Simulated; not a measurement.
Pressure series in SiS2

The parent structure is SiS2 (space group I-42d, No. 122; a = 5.652 Å, c = 8.719 Å).

Cell and atoms are relaxed at each pressure.

Calculations: PBE (PAW, scalar-relativistic without spin-orbit coupling), earlier PAW set.

```csv
case,gap character,band gap,shortest interatomic distance,width of the top valence band
base,"indirect, S → M–S (67 % along)",3.27 eV,2.154 Å,0.58 eV
pressure −2 GPa,"indirect, M–S (67 % along) → S",3.28 eV,2.170 Å,0.48 eV
pressure −1 GPa,–,3.30 eV,2.162 Å,0.52 eV
pressure 0.3 GPa,"indirect, S₀ → Γ",3.25 eV,2.152 Å,0.60 eV
pressure 0.7 GPa,"indirect, S → Γ",3.18 eV,2.150 Å,0.61 eV
pressure 1.5 GPa,"indirect, S₀–Γ (10 % along) → Γ",3.05 eV,2.146 Å,0.59 eV
pressure 3 GPa,"indirect, S₀–Γ (10 % along) → Γ",2.80 eV,2.139 Å,0.60 eV
pressure 5 GPa,"indirect, S₀–Γ (10 % along) → Γ",2.51 eV,2.131 Å,0.63 eV
pressure 7.5 GPa,"indirect, S₀–Γ (10 % along) → Γ",2.26 eV,2.123 Å,0.62 eV
pressure 10 GPa,–,2.06 eV,2.115 Å,0.64 eV
```

Load acts through the strain it causes; cell and atoms are relaxed under it. Stability against distortions was not tested. No other phases were tried under pressure.
